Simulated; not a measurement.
A structure of (AlN)6/(GaN)6 zinc blende (001) superlattice on SiC (AlN and GaN held in this type, which need not be the stable form) off equilibrium:

```xyz
24
Lattice="3.0971 0.0000 0.0000 0.0000 3.0971 0.0000 0.0000 0.0000 27.2477" Properties=species:S:1:pos:R:3 pbc="T T T"
Al     0.0000     0.0000     0.0000
N      1.5485     0.0000     1.1035
Al     1.5485     1.5485     2.2069
N      0.0000     1.5485     3.3103
Al     0.0000     0.0000     4.4138
N      1.5485     0.0000     5.5172
Al     1.5485     1.5485     6.6207
N      0.0000     1.5485     7.7241
Al     0.0000     0.0000     8.8276
N      1.5485     0.0000     9.9310
Al     1.5485     1.5485    11.0345
N      0.0000     1.5485    12.1379
Ga     0.0000     0.0000    13.3051
N      1.5485     0.0000    14.4723
Ga     1.5485     1.5485    15.6395
N      0.0000     1.5485    16.8067
Ga     0.0000     0.0000    17.9739
N      1.5485     0.0000    19.1411
Ga     1.5485     1.5485    20.3083
N      0.0000     1.5485    21.4754
Ga     0.0000     0.0000    22.6426
N      1.5485     0.0000    23.8098
Ga     1.5485     1.5485    24.9770
N      0.0000     1.5485    26.1442
```

All values below come from PBE (plane waves to 420 eV, PAW). Scalar-relativistic, without spin–orbit coupling. Its k-point mesh 8×8×1, Fermi–Dirac width 0.01 eV.

Question: What forces act on the atoms (eV/Å, in the order given), and what is the pressure?

Answer: 
```tsv
atom	Fx	Fy	Fz
Al1	0.000	0.000	-0.146
N2	0.000	0.000	-0.021
Al3	0.000	0.000	0.000
N4	0.000	0.000	0.000
Al5	0.000	0.000	0.000
N6	0.000	0.000	0.000
Al7	0.000	0.000	0.000
N8	0.000	0.000	0.000
Al9	0.000	0.000	0.000
N10	0.000	0.000	0.021
Al11	0.000	0.000	0.146
N12	0.000	0.000	-0.434
Ga13	0.000	0.000	0.105
N14	0.000	0.000	0.022
Ga15	0.000	0.000	-0.002
N16	0.000	0.000	-0.001
Ga17	0.000	0.000	0.000
N18	0.000	0.000	0.000
Ga19	0.000	0.000	0.000
N20	0.000	0.000	0.001
Ga21	0.000	0.000	0.002
N22	0.000	0.000	-0.022
Ga23	0.000	0.000	-0.105
N24	0.000	0.000	0.434
```

Pressure: 5.49 GPa.
